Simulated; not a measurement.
A periodic model of liquid or glassy (it is in mid-quench) Si27O24N20: The frame is taken from the quench, at a set temperature of 2392 K (mean kinetic temperature of the ramp that ends there 2658 K), run with the CHGNet potential and a short-range wall. O and N atoms were pushed apart under 1.9 Å during the dynamics, to hinder bonds among them. The volume is set by the preparation, not predicted. It is a model cell: composition and starting density were chosen by hand, and all elements were melted together. Levels lie close to the Fermi energy in this frame, and no moments were tried. The stretch lasted under a few ps.

```
CELL_PARAMETERS angstrom
      9.55099     0.00000     0.00000
      0.00000     9.55099     0.00000
      0.00000     0.00000     9.55099
ATOMIC_POSITIONS crystal
  Si 0.02872 0.02695 0.33382
  Si 0.38077 0.42973 0.55200
  Si 0.85062 0.73238 0.71901
  Si 0.56633 0.88797 0.70391
  Si 0.28615 0.82888 0.38131
  Si 0.62615 0.83324 0.34182
  Si 0.45668 0.67402 0.92805
  Si 0.77870 0.04547 0.12927
  Si 0.05854 0.91626 0.60442
  Si 0.62310 0.10315 0.88620
  Si 0.53804 0.24522 0.11214
  Si 0.21719 0.14864 0.11126
  Si 0.20140 0.44672 0.01681
  Si 0.94835 0.54858 0.99802
  Si 0.43950 0.61291 0.18336
  Si 0.71186 0.53505 0.22394
  Si 0.37125 0.10746 0.31815
  Si 0.95471 0.19524 0.92751
  Si 0.28090 0.85291 0.75281
  Si 0.90465 0.50650 0.50406
  Si 0.45594 0.37547 0.85679
  Si 0.63438 0.64935 0.50116
  Si 0.19434 0.53136 0.31780
  Si 0.01354 0.87733 0.92390
  Si 0.99981 0.22759 0.61888
  Si 0.31875 0.17849 0.59993
  Si 0.66079 0.81852 0.01316
  O  0.25420 0.43747 0.47002
  O  0.94123 0.16075 0.76318
  O  0.80399 0.13041 0.96305
  O  0.34045 0.59920 0.03746
  O  0.01208 0.79963 0.06293
  O  0.52516 0.54481 0.55836
  O  0.40457 0.96913 0.73093
  O  0.78622 0.88152 0.14134
  O  0.91317 0.11828 0.20424
  O  0.53539 0.52513 0.85405
  O  0.85687 0.85718 0.83932
  O  0.84264 0.56774 0.12461
  O  0.89709 0.37305 0.62281
  O  0.18993 0.41207 0.19997
  O  0.95116 0.77043 0.59109
  O  0.97095 0.35853 0.97884
  O  0.10852 0.55507 0.94147
  O  0.89038 0.60852 0.85163
  O  0.77695 0.46530 0.36594
  O  0.34078 0.70025 0.79264
  O  0.26848 0.39171 0.86088
  O  0.65410 0.18224 0.20238
  O  0.05001 0.56801 0.40117
  O  0.64126 0.05110 0.72142
  N  0.58006 0.25705 0.92728
  N  0.54155 0.72231 0.11599
  N  0.59045 0.43157 0.15777
  N  0.11345 0.88751 0.78248
  N  0.61711 0.65458 0.32930
  N  0.60969 0.98508 0.99527
  N  0.16272 0.21045 0.68207
  N  0.99020 0.06634 0.50968
  N  0.32212 0.66060 0.31761
  N  0.16672 0.13433 0.29862
  N  0.38512 0.14439 0.14802
  N  0.11990 0.84804 0.30735
  N  0.42367 0.31545 0.68420
  N  0.58997 0.75700 0.85211
  N  0.77860 0.61261 0.60834
  N  0.08649 0.11761 0.99834
  N  0.41752 0.21871 0.44399
  N  0.23183 0.84858 0.55444
  N  0.42868 0.91629 0.34036
  N  0.61495 0.81935 0.54919
```

The numbers are results of PBE, scalar-relativistic without spin-orbit coupling (plane waves to 420 eV, PAW), not measurements. Sampling: the zone centre alone; Fermi-Dirac width 0.1 eV; no spin polarisation. One k-point is coarse where levels lie close to the Fermi energy, as here: forces can move by some tenths of an eV/Å on a denser mesh.

What static pressure (without the ions' kinetic part) does the frame have on this sampling and cutoff?

4.85 GPa

Give the DFT forces beside those of the CHGNet potential, and the mean absolute difference of the components.


```json
[
 {"atom": "Si1", "Fx": "0.74", "Fy": "-0.19", "Fz": "-1.44", "Fx CHGNet": "0.81", "Fy CHGNet": "-0.21", "Fz CHGNet": "-1.87"},
 {"atom": "Si2", "Fx": "11.50", "Fy": "-0.85", "Fz": "4.36", "Fx CHGNet": "10.13", "Fy CHGNet": "-1.24", "Fz CHGNet": "4.38"},
 {"atom": "Si3", "Fx": "-0.18", "Fy": "-3.97", "Fz": "2.72", "Fx CHGNet": "-0.01", "Fy CHGNet": "-3.91", "Fz CHGNet": "3.01"},
 {"atom": "Si4", "Fx": "1.00", "Fy": "1.30", "Fz": "1.27", "Fx CHGNet": "0.29", "Fy CHGNet": "0.98", "Fz CHGNet": "1.11"},
 {"atom": "Si5", "Fx": "-2.98", "Fy": "-0.45", "Fz": "0.91", "Fx CHGNet": "-2.47", "Fy CHGNet": "-0.67", "Fz CHGNet": "0.86"},
 {"atom": "Si6", "Fx": "-3.10", "Fy": "4.24", "Fz": "0.63", "Fx CHGNet": "-3.31", "Fy CHGNet": "2.08", "Fz CHGNet": "1.23"},
 {"atom": "Si7", "Fx": "1.21", "Fy": "-2.97", "Fz": "-2.71", "Fx CHGNet": "0.13", "Fy CHGNet": "-2.57", "Fz CHGNet": "-1.57"},
 {"atom": "Si8", "Fx": "-3.41", "Fy": "5.80", "Fz": "-0.66", "Fx CHGNet": "-2.93", "Fy CHGNet": "4.96", "Fz CHGNet": "-0.90"},
 {"atom": "Si9", "Fx": "1.10", "Fy": "-1.48", "Fz": "-1.58", "Fx CHGNet": "1.03", "Fy CHGNet": "-1.94", "Fz CHGNet": "-1.56"},
 {"atom": "Si10", "Fx": "3.69", "Fy": "-1.43", "Fz": "-4.79", "Fx CHGNet": "3.81", "Fy CHGNet": "-1.36", "Fz CHGNet": "-4.30"},
 {"atom": "Si11", "Fx": "0.57", "Fy": "3.60", "Fz": "-1.23", "Fx CHGNet": "-0.68", "Fy CHGNet": "4.22", "Fz CHGNet": "-1.13"},
 {"atom": "Si12", "Fx": "-5.36", "Fy": "-0.94", "Fz": "2.08", "Fx CHGNet": "-4.47", "Fy CHGNet": "-1.04", "Fz CHGNet": "1.39"},
 {"atom": "Si13", "Fx": "2.09", "Fy": "-0.60", "Fz": "-0.68", "Fx CHGNet": "2.16", "Fy CHGNet": "-0.75", "Fz CHGNet": "-0.19"},
 {"atom": "Si14", "Fx": "-1.24", "Fy": "-1.14", "Fz": "-4.08", "Fx CHGNet": "-0.55", "Fy CHGNet": "-1.24", "Fz CHGNet": "-4.11"},
 {"atom": "Si15", "Fx": "0.09", "Fy": "-2.98", "Fz": "3.39", "Fx CHGNet": "0.21", "Fy CHGNet": "-3.35", "Fz CHGNet": "2.76"},
 {"atom": "Si16", "Fx": "-0.18", "Fy": "-1.80", "Fz": "2.29", "Fx CHGNet": "-0.36", "Fy CHGNet": "-1.74", "Fz CHGNet": "1.86"},
 {"atom": "Si17", "Fx": "-1.59", "Fy": "-2.88", "Fz": "3.07", "Fx CHGNet": "-1.74", "Fy CHGNet": "-2.18", "Fz CHGNet": "2.62"},
 {"atom": "Si18", "Fx": "0.32", "Fy": "2.84", "Fz": "-1.63", "Fx CHGNet": "-0.01", "Fy CHGNet": "2.75", "Fz CHGNet": "-1.32"},
 {"atom": "Si19", "Fx": "-0.74", "Fy": "-1.38", "Fz": "-5.06", "Fx CHGNet": "-0.17", "Fy CHGNet": "-1.16", "Fz CHGNet": "-4.41"},
 {"atom": "Si20", "Fx": "-3.42", "Fy": "0.65", "Fz": "-1.69", "Fx CHGNet": "-2.44", "Fy CHGNet": "0.46", "Fz CHGNet": "-1.85"},
 {"atom": "Si21", "Fx": "0.04", "Fy": "-0.54", "Fz": "-3.59", "Fx CHGNet": "-0.75", "Fy CHGNet": "-0.48", "Fz CHGNet": "-3.00"},
 {"atom": "Si22", "Fx": "2.72", "Fy": "-1.87", "Fz": "4.79", "Fx CHGNet": "2.04", "Fy CHGNet": "-0.40", "Fz CHGNet": "3.32"},
 {"atom": "Si23", "Fx": "-0.09", "Fy": "0.82", "Fz": "5.51", "Fx CHGNet": "0.37", "Fy CHGNet": "0.86", "Fz CHGNet": "4.83"},
 {"atom": "Si24", "Fx": "-1.01", "Fy": "0.89", "Fz": "-0.79", "Fx CHGNet": "-0.58", "Fy CHGNet": "1.30", "Fz CHGNet": "-0.72"},
 {"atom": "Si25", "Fx": "-0.07", "Fy": "-2.25", "Fz": "0.88", "Fx CHGNet": "0.42", "Fy CHGNet": "-1.49", "Fz CHGNet": "1.05"},
 {"atom": "Si26", "Fx": "0.73", "Fy": "2.23", "Fz": "0.72", "Fx CHGNet": "1.01", "Fy CHGNet": "1.90", "Fz CHGNet": "0.23"},
 {"atom": "Si27", "Fx": "-1.59", "Fy": "1.89", "Fz": "0.23", "Fx CHGNet": "-0.46", "Fy CHGNet": "0.70", "Fz CHGNet": "0.74"},
 {"atom": "O28", "Fx": "-6.59", "Fy": "1.90", "Fz": "-5.15", "Fx CHGNet": "-6.49", "Fy CHGNet": "2.05", "Fz CHGNet": "-5.30"},
 {"atom": "O29", "Fx": "-1.96", "Fy": "-0.13", "Fz": "0.47", "Fx CHGNet": "-1.72", "Fy CHGNet": "-0.44", "Fz CHGNet": "0.14"},
 {"atom": "O30", "Fx": "-0.76", "Fy": "-1.15", "Fz": "1.81", "Fx CHGNet": "-0.94", "Fy CHGNet": "-1.02", "Fz CHGNet": "1.55"},
 {"atom": "O31", "Fx": "-1.77", "Fy": "-2.17", "Fz": "1.39", "Fx CHGNet": "-1.28", "Fy CHGNet": "-1.49", "Fz CHGNet": "0.99"},
 {"atom": "O32", "Fx": "1.06", "Fy": "-1.15", "Fz": "0.39", "Fx CHGNet": "1.01", "Fy CHGNet": "-1.41", "Fz CHGNet": "0.70"},
 {"atom": "O33", "Fx": "-6.00", "Fy": "-3.95", "Fz": "0.45", "Fx CHGNet": "-5.33", "Fy CHGNet": "-3.70", "Fz CHGNet": "0.24"},
 {"atom": "O34", "Fx": "0.25", "Fy": "-0.09", "Fz": "0.55", "Fx CHGNet": "0.50", "Fy CHGNet": "-0.74", "Fz CHGNet": "0.61"},
 {"atom": "O35", "Fx": "-0.63", "Fy": "-4.07", "Fz": "0.18", "Fx CHGNet": "-1.01", "Fy CHGNet": "-2.88", "Fz CHGNet": "-0.17"},
 {"atom": "O36", "Fx": "0.98", "Fy": "-2.69", "Fz": "3.15", "Fx CHGNet": "0.88", "Fy CHGNet": "-2.38", "Fz CHGNet": "3.16"},
 {"atom": "O37", "Fx": "-2.04", "Fy": "-0.95", "Fz": "1.86", "Fx CHGNet": "-1.34", "Fy CHGNet": "-0.70", "Fz CHGNet": "1.68"},
 {"atom": "O38", "Fx": "-0.33", "Fy": "1.56", "Fz": "0.27", "Fx CHGNet": "-0.45", "Fy CHGNet": "1.37", "Fz CHGNet": "-0.07"},
 {"atom": "O39", "Fx": "0.54", "Fy": "0.81", "Fz": "-0.07", "Fx CHGNet": "1.01", "Fy CHGNet": "1.05", "Fz CHGNet": "0.10"},
 {"atom": "O40", "Fx": "2.64", "Fy": "-0.17", "Fz": "-3.05", "Fx CHGNet": "2.25", "Fy CHGNet": "-0.47", "Fz CHGNet": "-2.89"},
 {"atom": "O41", "Fx": "0.30", "Fy": "0.37", "Fz": "-3.68", "Fx CHGNet": "0.34", "Fy CHGNet": "0.16", "Fz CHGNet": "-3.51"},
 {"atom": "O42", "Fx": "2.94", "Fy": "3.93", "Fz": "-0.44", "Fx CHGNet": "2.87", "Fy CHGNet": "3.96", "Fz CHGNet": "-0.81"},
 {"atom": "O43", "Fx": "-0.37", "Fy": "1.65", "Fz": "0.91", "Fx CHGNet": "-0.80", "Fy CHGNet": "1.15", "Fz CHGNet": "0.81"},
 {"atom": "O44", "Fx": "-1.10", "Fy": "3.26", "Fz": "1.57", "Fx CHGNet": "-1.19", "Fy CHGNet": "3.58", "Fz CHGNet": "1.71"},
 {"atom": "O45", "Fx": "-1.38", "Fy": "0.92", "Fz": "-1.36", "Fx CHGNet": "-1.93", "Fy CHGNet": "1.16", "Fz CHGNet": "-1.45"},
 {"atom": "O46", "Fx": "3.34", "Fy": "-0.52", "Fz": "2.73", "Fx CHGNet": "3.30", "Fy CHGNet": "-0.49", "Fz CHGNet": "3.04"},
 {"atom": "O47", "Fx": "-0.40", "Fy": "0.92", "Fz": "1.43", "Fx CHGNet": "-0.34", "Fy CHGNet": "0.86", "Fz CHGNet": "1.37"},
 {"atom": "O48", "Fx": "2.53", "Fy": "-1.28", "Fz": "4.42", "Fx CHGNet": "2.69", "Fy CHGNet": "-0.99", "Fz CHGNet": "4.13"},
 {"atom": "O49", "Fx": "3.87", "Fy": "-4.17", "Fz": "1.53", "Fx CHGNet": "4.04", "Fy CHGNet": "-4.81", "Fz CHGNet": "1.30"},
 {"atom": "O50", "Fx": "-2.69", "Fy": "-0.95", "Fz": "1.00", "Fx CHGNet": "-2.60", "Fy CHGNet": "-0.98", "Fz CHGNet": "0.96"},
 {"atom": "O51", "Fx": "-0.01", "Fy": "-0.96", "Fz": "0.58", "Fx CHGNet": "0.09", "Fy CHGNet": "-0.80", "Fz CHGNet": "0.67"},
 {"atom": "N52", "Fx": "-4.61", "Fy": "4.25", "Fz": "1.81", "Fx CHGNet": "-4.61", "Fy CHGNet": "4.23", "Fz CHGNet": "1.77"},
 {"atom": "N53", "Fx": "2.70", "Fy": "4.01", "Fz": "-6.11", "Fx CHGNet": "1.95", "Fy CHGNet": "3.34", "Fz CHGNet": "-5.34"},
 {"atom": "N54", "Fx": "-5.46", "Fy": "-0.46", "Fz": "-0.59", "Fx CHGNet": "-5.42", "Fy CHGNet": "-0.07", "Fz CHGNet": "-1.05"},
 {"atom": "N55", "Fx": "0.14", "Fy": "1.30", "Fz": "0.44", "Fx CHGNet": "-0.07", "Fy CHGNet": "1.18", "Fz CHGNet": "0.32"},
 {"atom": "N56", "Fx": "1.14", "Fy": "1.15", "Fz": "-0.93", "Fx CHGNet": "0.99", "Fy CHGNet": "1.38", "Fz CHGNet": "-0.83"},
 {"atom": "N57", "Fx": "-0.99", "Fy": "-2.60", "Fz": "4.27", "Fx CHGNet": "-0.86", "Fy CHGNet": "-1.78", "Fz CHGNet": "4.06"},
 {"atom": "N58", "Fx": "3.22", "Fy": "-0.34", "Fz": "-2.68", "Fx CHGNet": "1.98", "Fy CHGNet": "-0.21", "Fz CHGNet": "-2.73"},
 {"atom": "N59", "Fx": "-0.36", "Fy": "-1.21", "Fz": "0.37", "Fx CHGNet": "-0.53", "Fy CHGNet": "-0.63", "Fz CHGNet": "0.72"},
 {"atom": "N60", "Fx": "-0.32", "Fy": "-2.88", "Fz": "-1.85", "Fx CHGNet": "-0.17", "Fy CHGNet": "-2.66", "Fz CHGNet": "-1.60"},
 {"atom": "N61", "Fx": "3.59", "Fy": "-0.26", "Fz": "-3.11", "Fx CHGNet": "3.58", "Fy CHGNet": "-0.18", "Fz CHGNet": "-2.26"},
 {"atom": "N62", "Fx": "2.75", "Fy": "2.44", "Fz": "-3.21", "Fx CHGNet": "2.88", "Fy CHGNet": "2.07", "Fz CHGNet": "-2.73"},
 {"atom": "N63", "Fx": "-1.65", "Fy": "2.97", "Fz": "0.57", "Fx CHGNet": "-1.57", "Fy CHGNet": "3.00", "Fz CHGNet": "0.44"},
 {"atom": "N64", "Fx": "0.01", "Fy": "0.22", "Fz": "-0.17", "Fx CHGNet": "0.98", "Fy CHGNet": "-0.07", "Fz CHGNet": "-0.51"},
 {"atom": "N65", "Fx": "2.72", "Fy": "4.27", "Fz": "-2.36", "Fx CHGNet": "2.50", "Fy CHGNet": "3.89", "Fz CHGNet": "-2.41"},
 {"atom": "N66", "Fx": "0.02", "Fy": "-2.21", "Fz": "-2.77", "Fx CHGNet": "-0.03", "Fy CHGNet": "-1.59", "Fz CHGNet": "-1.89"},
 {"atom": "N67", "Fx": "4.00", "Fy": "-2.39", "Fz": "1.02", "Fx CHGNet": "3.58", "Fy CHGNet": "-2.87", "Fz CHGNet": "0.55"},
 {"atom": "N68", "Fx": "-0.86", "Fy": "-0.77", "Fz": "1.76", "Fx CHGNet": "-1.07", "Fy CHGNet": "-0.35", "Fz CHGNet": "2.18"},
 {"atom": "N69", "Fx": "-0.74", "Fy": "0.76", "Fz": "2.03", "Fx CHGNet": "-1.16", "Fy CHGNet": "0.97", "Fz CHGNet": "2.09"},
 {"atom": "N70", "Fx": "2.17", "Fy": "3.21", "Fz": "-1.13", "Fx CHGNet": "2.49", "Fy CHGNet": "2.87", "Fz CHGNet": "-0.96"},
 {"atom": "N71", "Fx": "-0.71", "Fy": "1.00", "Fz": "-1.23", "Fx CHGNet": "-0.47", "Fy CHGNet": "0.99", "Fz CHGNet": "-1.23"}
]
```
(forces in eV/Å)
Mean absolute difference 0.349 eV/Å against an r.m.s. DFT component of 2.49 eV/Å.
